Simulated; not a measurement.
Consider the formation energy of InAs (wurtzite, P6₃mc) from the elements. Reaction: As (R-3m) + In (I4/mmm) → InAs (wurtzite). A negative value means that the right-hand side lies lower. The value is per atom of the solid.

InAs (wurtzite, P6₃mc), 4 atoms in the cell; this is a cell whose start was taken from, or built on, an entry of a structure database, and that this text hasn't matched to a measured one, k-point mesh 12×12×6 on the run's own vectors.
```xyz
4
Lattice="4.3114 0.0000 0.0000 -2.1557 3.7338 0.0000 0.0000 0.0000 7.0888" Properties=species:S:1:pos:R:3 pbc="T T T"
In     2.1557     1.2446     3.5486
In     0.0000     2.4892     0.0042
As     2.1557     1.2446     6.2021
As     0.0000     2.4892     2.6577
```

As (R-3m), 2 atoms in the cell, k-point mesh 12×12×12 on the run's own vectors. Conventional cell: a = b = 3.784 Å, c = 10.102 Å, α = β = 90.00°, γ = 120.00°.

In (I4/mmm), 1 atom in the cell, k-point mesh 24×24×24 on the run's own vectors. Conventional cell: a = 3.374 Å, b = 3.374 Å, c = 4.582 Å, α = 90.00°, β = 90.00°, γ = 90.00°.

Computed with an electronic-structure code (plane waves, PAW), its PAW set soft_1, cutoff 500 eV. The structures are at rest with PBE+D3(BJ); other levels are single points on them. Neutral cells; Fermi-Dirac smearing of at most 0.10 eV in the solids, energies taken to zero width. The lattices are those relaxed with PBE+D3(BJ), so at other levels the solids can be strained. A dispersion term (D3(BJ), or D4 for r2SCAN) was computed beside these levels and is taken off wherever the name lacks it. No zero-point or thermal terms. The runs are scalar-relativistic, without spin-orbit coupling.

**Question.** Give the value at the level r2SCAN.

**Answer.** -0.40 eV/atom, for As (R-3m) + In (I4/mmm) → InAs (wurtzite).

The program is a first-principles code.
